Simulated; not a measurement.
Start of a relaxation of BP-ML on BP-ML on BP-ML on BP-ML (BP-ML is planar boron phosphide; facing B atop B and P atop P, which symmetry holds and which is mostly a maximum against sliding; BP-ML a predicted or substrate-bound sheet, here free):

```
CELL_PARAMETERS angstrom
      3.20577     0.00000     0.00000
     -1.60289     2.77628     0.00000
      0.00000     0.00000    28.05000
ATOMIC_POSITIONS crystal
  B  0.33333 0.66667 0.32086
  P  0.66667 0.33333 0.32086
  B  0.33333 0.66667 0.44029
  P  0.66667 0.33333 0.44029
  B  0.33333 0.66667 0.55971
  P  0.66667 0.33333 0.55971
  B  0.33333 0.66667 0.67914
  P  0.66667 0.33333 0.67914
```

These are PBE+D3(BJ) (plane waves to 420 eV, PAW) values and carry that method's errors. Spin–orbit coupling is left out. Its k-point mesh 12×12×1, Fermi–Dirac width 0.01 eV. A dipole correction is on.

Held fixed: the whole cell; free forces relaxed under 0.012 eV/Å.

What does it relax into, and how much energy is released?

The energy falls by 0.250 eV, and the end has space group P3m1; the largest move of an atom within the cell is 0.956 Å (B7).

```
CELL_PARAMETERS angstrom
      3.20577     0.00000     0.00000
     -1.60289     2.77628     0.00000
      0.00000     0.00000    28.05000
ATOMIC_POSITIONS crystal
  B  0.33333 0.66667 0.28698
  P  0.66667 0.33333 0.28712
  B  0.33333 0.66667 0.42927
  P  0.66667 0.33333 0.42928
  B  0.33333 0.66667 0.57053
  P  0.66667 0.33333 0.57052
  B  0.33333 0.66667 0.71322
  P  0.66667 0.33333 0.71308
```
